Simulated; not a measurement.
ZrS2 on PtSe2 (PtSe2 octahedral (1T); ZrS2 octahedral (1T); facing S atop Se, which symmetry holds and which is mostly a maximum against sliding; layers strained to one cell), space group P3m1.

The geometry comes from a PBE+D3(BJ) relaxation.

```yaml
crystal:
  lattice:
    - [3.70673, 0.00000, 0.00000]
    - [-1.85337, 3.21013, 0.00000]
    - [0.00000, 0.00000, 26.62000]
  atoms:
    - { symbol: Se, position: [0.66667, 0.33333, 0.33154] }
    - { symbol: Pt, position: [0.00000, 0.00000, 0.38134] }
    - { symbol: Se, position: [0.33333, 0.66667, 0.43097] }
    - { symbol: S, position: [0.33333, 0.66667, 0.55979] }
    - { symbol: Zr, position: [0.00000, 0.00000, 0.61339] }
    - { symbol: S, position: [0.66667, 0.33333, 0.66719] }
```

The numbers are results of PBE+D3(BJ) with spin-orbit coupling (plane waves to 420 eV, PAW), not measurements. PBE gaps are too small against experiment. Its k-point mesh 9×9×1, Fermi–Dirac width 0.01 eV. A dipole correction is on.

### Question
List the levels next to the gap at Γ of this cell's zone (1×1 for both layers, so nothing is folded), from the top of the valence band (the table ends after a fixed count of bands, which can cut a degenerate set).

### Answer
```csv
band,E − E_v (eV)
v8,-0.729
v7,-0.729
v6,-0.715
v5,-0.715
v4,-0.309
v3,-0.309
v2,0.000
v1,0.000
c1,0.957
c2,0.957
c3,0.962
c4,0.962
c5,2.013
c6,2.013
c7,2.742
c8,2.742
```
